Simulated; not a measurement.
# How far PBE-D3(BJ) and r2SCAN+rVV10 part for Sb, 3 layers

Base system: Sb in the A7 type structure (space group R-3m, No. 166; a = 4.321 Å, c = 11.040 Å (hexagonal axes)).

(Cell as relaxed with PBE-D3(BJ).)

Levels (PAW): PBE-D3(BJ) (420 eV, scalar-relativistic without spin-orbit coupling); r2SCAN+rVV10 (500 eV, no spin-orbit coupling).

Each level relaxes its own structure.

| base | PBE-D3(BJ) | r2SCAN+rVV10 |
|---|---|---|
| volume per atom | 29.76 Å³ | 30.67 Å³ |
| lattice parameter a | 4.321 Å | 4.328 Å |
| band gap | zero | zero |

It is then changed as follows: a free-standing slab of 3 layers (6 atoms, 2 a layer) is cut normal to the stacking axis, with 15 Å of vacuum and the in-plane cell relaxed.

```json
[
 {"quantity": "excess energy per area of both faces (slab less bulk energy over the cell's area: twice a surface energy) (uncertain by up to 0.06 J/m²)", "PBE-D3(BJ)": "1.4 J/m²", "r2SCAN+rVV10": "…"},
 {"quantity": "shortest interatomic distance", "PBE-D3(BJ)": "2.767 Å", "r2SCAN+rVV10": "…"},
 {"quantity": "in-plane lattice parameter a", "PBE-D3(BJ)": "4.083 Å", "r2SCAN+rVV10": "…"}
]
```

Q: Predict the r2SCAN+rVV10 column.

A: 
- excess energy per area of both faces (slab less bulk energy over the cell's area: twice a surface energy) (uncertain by up to 0.06 J/m²), r2SCAN+rVV10: 0.6 J/m²
- shortest interatomic distance, r2SCAN+rVV10: 2.888 Å
- in-plane lattice parameter a, r2SCAN+rVV10: 4.235 Å

PBE-D3(BJ)'s excess energy per area of both faces lies 0.8 J/m² above r2SCAN+rVV10's; PBE-D3(BJ)'s shortest interatomic distance lies 0.121 Å below r2SCAN+rVV10's (4.2 %); PBE-D3(BJ)'s in-plane lattice parameter a lies 0.152 Å below r2SCAN+rVV10's. The two levels end in clearly different cell shapes (a soft spacing or a collapse), which may drive these differences. Neither level is exact; r2SCAN+rVV10 is the comparison here, not a measurement.

Slab and bulk use different k-meshes, which limits the precision of the excess energy. Spin-orbit coupling, missing from the scalar runs, can matter with Sb. Whether these cells are dynamically stable was not tested.
